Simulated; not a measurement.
Take Ge in the diamond structure (space group Fd-3m, No. 227) as the base.

```
CELL_PARAMETERS angstrom
      0.00000     2.88084     2.88084
      2.88084     0.00000     2.88084
      2.88084     2.88084     0.00000
ATOMIC_POSITIONS crystal
  Ge 0.00000 0.00000 0.00000
  Ge 0.25000 0.25000 0.25000
```

Cartesian axes are those of the cell as printed.

Method: PBE (PAW, without spin-orbit coupling).

Strains are applied to the cell and any free atomic positions relax; under biaxial strain the out-of-plane vector relaxes too.

One change was made to it. Results:

```json
[
 {"quantity": "shortest interatomic distance", "base": "2.495 Å", "after": "2.506 Å"},
 {"quantity": "pressure (mean of the normal stresses, compression positive)", "base": "0.0 GPa", "after": "-0.7 GPa"},
 {"quantity": "energy relative to the base (free energy F)", "base": "0 meV/atom", "after": "+1.7 meV/atom"}
]
```

**Question.** Name the change that was made.
A) biaxial strain −1.50 %, plane normal [001], relaxed out of plane
B) biaxial strain −0.50 %, plane normal [001], relaxed out of plane
C) biaxial strain +2.50 %, plane normal [001], relaxed out of plane
D) biaxial strain +0.50 %, plane normal [001], relaxed out of plane
E) biaxial strain +1.00 %, plane normal [001], relaxed out of plane

**Answer.** E, biaxial strain +1.00 %, plane normal [001], relaxed out of plane. For comparison, the energy relative to the base in the other runs: biaxial strain +2.50 %, plane normal [001], relaxed out of plane gives +9.9 meV/atom; biaxial strain +0.50 %, plane normal [001], relaxed out of plane gives +0.4 meV/atom; biaxial strain −0.50 %, plane normal [001], relaxed out of plane gives +0.4 meV/atom; biaxial strain −1.50 %, plane normal [001], relaxed out of plane gives +4.0 meV/atom.

Whether these cells are dynamically stable was not tested.
